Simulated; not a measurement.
Starting geometry of a relaxation of a model of amorphous alumina (Al48O72), as a machine-learned potential (CHGNet) left it. It is a model cell: composition and starting density were chosen by hand, and all elements were melted together.

```
Al2O3
1.0
   11.11640     0.00000     0.00000
    0.00000    11.11640     0.00000
    0.00000     0.00000    11.11640
Al O
48 72
Direct
  0.75359   0.53299   0.77608
  0.54801   0.34262   0.77046
  0.92434   0.29580   0.45910
  0.42739   0.27298   0.35207
  0.20089   0.99702   0.92765
  0.45746   0.83672   0.99064
  0.80194   0.62314   0.08427
  0.25550   0.19483   0.15751
  0.05807   0.01073   0.28941
  0.51860   0.07365   0.88077
  0.05422   0.17012   0.02766
  0.25145   0.63561   0.68960
  0.03810   0.53068   0.80969
  0.89603   0.74537   0.30554
  0.53977   0.66326   0.65363
  0.15557   0.37283   0.59778
  0.85177   0.33869   0.67064
  0.16680   0.76994   0.43281
  0.39016   0.20443   0.63458
  0.15392   0.46017   0.08071
  0.82187   0.11581   0.27590
  0.76133   0.54963   0.49439
  0.70861   0.10406   0.52683
  0.43366   0.47472   0.52607
  0.74771   0.89296   0.90452
  0.46956   0.92967   0.54029
  0.66850   0.92080   0.67881
  0.19237   0.39919   0.35538
  0.77590   0.13374   0.03033
  0.55329   0.00433   0.32358
  0.11109   0.77608   0.88276
  0.42714   0.38505   0.03382
  0.27821   0.04203   0.42906
  0.57132   0.51753   0.25453
  0.30437   0.65028   0.00488
  0.09740   0.65123   0.22316
  0.55579   0.21968   0.13157
  0.68545   0.87154   0.13597
  0.40512   0.78691   0.25518
  0.93794   0.92445   0.07668
  0.89535   0.74642   0.69043
  0.94464   0.98405   0.54454
  0.78604   0.37176   0.22610
  0.64888   0.74322   0.37625
  0.58781   0.58330   0.94559
  0.10169   0.17238   0.72255
  0.16889   0.91374   0.63363
  0.90420   0.39724   0.96663
  0.47434   0.19384   0.78140
  0.40106   0.94609   0.38234
  0.82223   0.80185   0.03453
  0.53557   0.82305   0.65025
  0.98322   0.87411   0.23263
  0.27001   0.44225   0.49307
  0.76387   0.01297   0.15882
  0.06667   0.05026   0.62926
  0.01439   0.29737   0.67418
  0.39508   0.59570   0.63462
  0.14429   0.50959   0.69068
  0.14784   0.93116   0.43893
  0.07459   0.88689   0.98994
  0.21131   0.75411   0.58859
  0.48472   0.42070   0.38289
  0.51628   0.67020   0.30771
  0.15320   0.64665   0.07073
  0.77604   0.82358   0.76309
  0.39438   0.97218   0.92275
  0.99746   0.68807   0.80683
  0.64001   0.99410   0.81507
  0.56666   0.05616   0.58873
  0.20050   0.07807   0.06302
  0.59787   0.87965   0.43689
  0.13625   0.49349   0.24196
  0.76111   0.57738   0.92940
  0.46712   0.35511   0.63090
  0.37048   0.18122   0.47317
  0.52129   0.42342   0.90939
  0.69147   0.09035   0.37160
  0.90189   0.23902   0.98209
  0.61411   0.85595   0.99216
  0.49817   0.15364   0.26757
  0.26136   0.73203   0.31186
  0.87688   0.27158   0.31263
  0.63419   0.59404   0.10960
  0.29309   0.30751   0.27420
  0.60087   0.58328   0.52691
  0.13716   0.29549   0.09283
  0.23656   0.24787   0.67090
  0.04130   0.69485   0.37369
  0.81818   0.61177   0.65127
  0.93025   0.64414   0.18448
  0.70323   0.37267   0.73619
  0.61005   0.14379   0.99576
  0.84282   0.44986   0.10178
  0.71610   0.47849   0.32401
  0.30952   0.48782   0.03626
  0.60602   0.59804   0.77816
  0.08106   0.33151   0.45215
  0.93792   0.05576   0.39509
  0.82145   0.21267   0.56471
  0.53094   0.38602   0.15828
  0.79718   0.69121   0.43129
  0.98766   0.83929   0.60097
  0.85821   0.42622   0.52839
  0.89771   0.44306   0.80098
  0.31863   0.98910   0.59366
  0.84905   0.00995   0.95077
  0.05262   0.46419   0.95376
  0.74221   0.78304   0.25089
  0.19902   0.09595   0.29463
  0.53376   0.89952   0.20138
  0.23143   0.66798   0.84963
  0.35432   0.78231   0.10077
  0.78951   0.98111   0.58767
  0.98026   0.08508   0.15308
  0.18099   0.89779   0.79496
  0.72194   0.23528   0.16190
  0.10651   0.12875   0.87260
  0.39477   0.23245   0.06406
  0.45500   0.67858   0.93827
```

These are PBE, scalar-relativistic without spin-orbit coupling (plane waves to 420 eV, PAW) values and carry that method's errors. Sampling: the zone centre alone; Fermi-Dirac width 0.02 eV; no spin polarisation. The cell may change its volume and shape.

Cut-offs for bonds: Al-Al 2.66 Å, Al-O 2.36 Å, O-O 1.58 Å. Two cations that share two anions don't count as bonded, nor two that share one unless they lie closer than Al-Al 2.59 Å.

Task: What does the relaxation do?

Result: The energy falls by 13 meV/atom in 12 steps, and the largest force component goes from 0.36 to 0.007 eV/Å. The calculation finished and met its thresholds. The volume changes by -1.3 %, to 1355.4 Å³ (the energy change holds a step of up to some meV/atom where a fresh plane-wave basis is taken at the new cell). Stress components of up to 0.0 GPa stay. Mean coordination at one set of cut-offs (metal atoms count anions alone where O, N, F or Cl are present): Al 4.65 to 4.67, O 3.10 to 3.11.

Task: Which 6 atoms move most, and how (Å, apart from the cell's own change and a common shift)?

Result: 
```
atom     dx     dy     dz
----  -----  -----  -----
O97   -0.08  -0.40  -0.18
Al22   0.19   0.26   0.27
Al31  -0.08  -0.10   0.39
O120  -0.01   0.07  -0.39
O112  -0.11  -0.32  -0.13
O65   -0.03   0.26  -0.23
```
